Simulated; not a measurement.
Antifluorite Li₂S, treated with PBEsol (plane waves, PAW).

Settings: plane-wave cutoff 500 eV, 12×12×12 k mesh, Fermi–Dirac smearing 0.05 eV, scalar-relativistic PAW data made under PBE.

Cell (relaxed at this level):

```cif
data_Li2S
_chemical_formula_sum 'Li2 S1'
_space_group_name_H-M_alt 'P 1'
_space_group_IT_number 1
_cell_length_a 3.99859
_cell_length_b 3.99859
_cell_length_c 3.99859
_cell_angle_alpha 60.000
_cell_angle_beta 60.000
_cell_angle_gamma 60.000
loop_
_space_group_symop_operation_xyz
  'x, y, z'
loop_
_atom_site_label
_atom_site_type_symbol
_atom_site_fract_x
_atom_site_fract_y
_atom_site_fract_z
_atom_site_occupancy
Li1 Li 0.75000 0.75000 0.75000 1
Li2 Li 0.25000 0.25000 0.25000 1
S1 S 0.00000 0.00000 0.00000 1
```

Problem. Give the computed band gap.

Solution. 
band gap: 3.20 eV (on the SCF k mesh)

Computed values are for the static lattice.

The program is an electronic-structure code.
